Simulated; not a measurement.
A structure of (Al,W)N alloy cell Al5W3N8 (rock salt start) off equilibrium:

```xyz
16
Lattice="0.3385 4.3684 4.3684 4.3684 0.3385 4.3684 4.3684 4.3684 0.3385" Properties=species:S:1:pos:R:3 pbc="T T T"
Al     0.0012     0.0010     0.0014
W      2.1841     2.1838     0.1688
Al     2.1856     0.1714     2.1864
Al     4.3684     2.3540     2.3532
W      0.1690     2.1839     2.1842
Al     2.3527     4.3684     2.3530
Al     2.3542     2.3550     4.3697
W      4.5374     4.5373     4.5372
N      2.3665     2.3752     2.3666
N      4.3449     4.3547     2.3402
N      4.3217     2.3067     4.3214
N      6.7349     4.7197     4.7286
N      2.3401     4.3547     4.3445
N      4.7536     6.7684     4.7532
N      4.7290     4.7196     6.7350
N      6.7085     6.6981     6.7085
```

Computed with PBE (plane waves to 420 eV, PAW). Spin–orbit coupling is left out. Its k-point mesh 5×5×5, Fermi–Dirac width 0.05 eV.

What forces act on the atoms (eV/Å, in the order given), and what is the pressure?


```csv
atom,Fx,Fy,Fz
Al1,-0.014,-0.016,-0.016
W2,0.015,0.002,0.002
Al3,0.012,0.006,0.008
Al4,-0.003,-0.009,-0.003
W5,0.000,0.001,0.015
Al6,0.000,-0.013,-0.007
Al7,-0.011,-0.018,-0.015
W8,0.001,0.016,0.003
N9,-0.364,-0.708,-0.363
N10,0.716,0.366,0.363
N11,0.737,0.737,0.737
N12,-0.362,-0.358,-0.708
N13,0.363,0.368,0.720
N14,-0.736,-0.735,-0.735
N15,-0.713,-0.359,-0.363
N16,0.360,0.720,0.362
```

Pressure: -0.80 GPa.
